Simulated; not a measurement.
**CdTe: pressure series**

The reference is CdTe in the rock salt structure (space group Fm-3m, No. 225).

```
CELL_PARAMETERS angstrom
      0.00000     3.06261     3.06261
      3.06261     0.00000     3.06261
      3.06261     3.06261     0.00000
ATOMIC_POSITIONS crystal
  Cd 0.00000 0.00000 0.00000
  Te 0.50000 0.50000 0.50000
```

Cell and atoms are relaxed at each pressure.

Levels (PAW): PBE (420 eV, scalar-relativistic without spin-orbit coupling); PBEsol (420 eV, no spin-orbit coupling).

The base cell above is that of PBE; each level relaxes its own structures.

```
case              volume per atom, PBE  volume per atom, PBEsol
----------------  --------------------  -----------------------
pressure −2 GPa               30.16 Å³                 28.08 Å³
pressure −1 GPa               29.39 Å³                 27.51 Å³
pressure 0.3 GPa              28.54 Å³                 26.85 Å³
pressure 0.7 GPa              28.31 Å³                 26.66 Å³
pressure 1.5 GPa              27.88 Å³                 26.32 Å³
pressure 3 GPa                27.16 Å³                 25.73 Å³
pressure 5 GPa                26.34 Å³                 25.05 Å³
pressure 7.5 GPa              25.48 Å³                 24.32 Å³
pressure 10 GPa               24.74 Å³                 23.70 Å³
```

PBE lies above PBEsol in every row, by 1.05 Å³ to 2.08 Å³. They put the cases in the same order.

Load acts through the strain it causes; cell and atoms are relaxed under it. No phonon test of stability was made. No other phases were tried under pressure. The final runs are not spin-polarised. This is not the structure that CdTe has at room temperature and ambient pressure.
